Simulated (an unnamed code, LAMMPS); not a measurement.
Σ57 (227) [1-10] symmetric tilt, annealed from start 2, in Al (fcc)

Cell 21.58 × 17.15 × 26.00 Å, Al564, 564 atoms. Prepared with Mendelev's EAM (Al_mm.eam.fs) in LAMMPS: 40 ps at 600 K, cooling over 40 ps and minimisation with the cell free along the normal, at the potential's lattice parameter; then scaled to the PBE one. 

Method: PBE, support functions at accuracy medium on the grid of 420 eV (PAW; the unnamed code).

Basis: localised support functions (accuracy medium) on a full density matrix. k-points: zone centre alone; occupations: Fermi-Dirac, 0.10 eV; spin polarisation not allowed. Scalar-relativistic, no spin-orbit coupling.

```
Quantity                                                                                      Value
----------------------------------------  ---------------------------------------------------------
coordination (neighbours within 3.360 Å)              28.7 % 11-fold, 70.2 % 12-fold, 1.1 % 13-fold
Al-Al bonds, mean ± spread                                                          2.880 ± 0.081 Å
pressure                                                                                  -0.81 GPa
cost of the final run                     around 50 core-minutes (rough), 11 SCF iterations, 11 GiB
```
